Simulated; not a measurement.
Density of states of KNbO$_{3}$ (Amm2) above the conduction band minimum, PBEsol with spin-orbit coupling, rigid bands; cell volume 64.2 Å³.

| energy from edge (eV) | 10⁻³ states/eV/cell |
|---|---|
| 0.006 | 12.5 |
| 0.031 | 31.0 |
| 0.056 | 44.9 |
| 0.081 | 59.0 |
| 0.106 | 75.5 |
| 0.131 | 96.6 |
| 0.156 | 125 |
| 0.181 | 164 |
| 0.206 | 218 |
| 0.231 | 287 |
| 0.256 | 380 |
| 0.281 | 557 |
| 0.319 | 653 |
| 0.344 | 670 |
| 0.369 | 696 |
| 0.394 | 751 |
| 0.419 | 781 |
| 0.444 | 857 |
| 0.469 | 924 |
| 0.494 | 1010 |
| 0.519 | 1120 |
| 0.544 | 1120 |
| 0.569 | 1120 |
| 0.594 | 1120 |

Task: What effective density of states at 300 K does this give (∫ g(E) exp(−E/k_BT) dE, both spins, divided by the cell's size)?

Result: 1.1e19 cm⁻³, a density-of-states mass of 0.56 mₑ, valleys and band degeneracy included.

Geometry: cell and atoms relaxed with PBEsol.

Formula and space group known from diffraction (Crystallography Open Database), not checked to be the room-temperature form: KNbO3 (Amm2).
